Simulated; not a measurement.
Start from Ba$_{2}$ZnN$_{2}$ (space group I4/mmm, No. 139; a = 4.1243 Å, c = 12.7942 Å).

Method: PBEsol (plane waves to 420 eV, PAW, no spin-orbit coupling).

Before the change:

* **Band gap**: 0.42 eV
* **Width of the top valence band**: 1.12 eV

The change: cell and atoms relaxed at a pressure of 2.1 GPa.

Task: How does this affect the band gap?

Result: The band gap drops by 0.11 eV to 0.31 eV.

Task: What happens to the electron mass?

Result: The electron mass comes out as 0.47 mₑ along c, 2.9 mₑ across (at X).

Task: What happens to the width of the top valence band?

Result: The width of the top valence band grows by 0.13 eV to 1.25 eV.

Load acts through the strain it causes; cell and atoms are relaxed under it. Masses are band curvatures over ±0.01 Å⁻¹ around the edge. No phonon test of stability was made.

The program is a code for electronic structure.
